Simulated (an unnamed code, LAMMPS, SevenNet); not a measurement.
How well does each level of theory give the bulk modulus B0 of spinel MgAl₂O₄?

Reference value: 195 GPa (measured, 300 K, copied from a table, unchecked, no zero-point or thermal correction; as tabulated in BurnMan's mineral tables).

```json
[
 {"level (code)": "ionic model binks1994 (shell model, LAMMPS)", "value (GPa)": "282", "cell (Å³/atom)": "9.62", "difference (%)": "+45"},
 {"level (code)": "ionic model matsui1994 (rigid ions, LAMMPS)", "value (GPa)": "215", "cell (Å³/atom)": "9.20", "difference (%)": "+10.3"},
 {"level (code)": "ionic model pedone2006 (rigid ions, LAMMPS)", "value (GPa)": "210", "cell (Å³/atom)": "9.39", "difference (%)": "+7.7"},
 {"level (code)": "SevenNet-l3i5", "value (GPa)": "182", "cell (Å³/atom)": "9.74", "difference (%)": "-6.7"},
 {"level (code)": "LDA (unnamed code)", "value (GPa)": "203", "cell (Å³/atom)": "9.22", "difference (%)": "+4.1"},
 {"level (code)": "PBE (unnamed code)", "value (GPa)": "181", "cell (Å³/atom)": "9.73", "difference (%)": "-7.2"},
 {"level (code)": "PBEsol (unnamed code)", "value (GPa)": "190", "cell (Å³/atom)": "9.51", "difference (%)": "-2.6"},
 {"level (code)": "r²SCAN (unnamed code)", "value (GPa)": "201", "cell (Å³/atom)": "9.43", "difference (%)": "+3.1"}
]
```

Leaving aside ionic model binks1994 (such potentials are often fitted to it), ionic model matsui1994 (such potentials are often fitted to it), ionic model pedone2006 (such potentials are often fitted to it): The reference is not for a static lattice or low temperature, so close values are not ranked against it.

The measured value isn't corrected to a static lattice, so vibrations enter the comparison. A static lattice is as a rule stiffer than a warm one, by over a tenth in soft solids.  Each level is taken at its own relaxed cell. Cutoffs differ between the levels. The unnamed code's density-functional and Hartree–Fock values are scalar-relativistic unless marked +SOC, with PAW data made under PBE.

Empirical potentials (ionic model binks1994, ionic model matsui1994, ionic model pedone2006) are fitted to chosen data: where that held the value shown, agreement is built in, and what lay outside the fit can be far off. Machine-learned potentials (SevenNet-l3i5) are trained on DFT data: a solid inside that data is no test of them.

Differences are worked out from the printed values.

The unnamed code is a first-principles code.
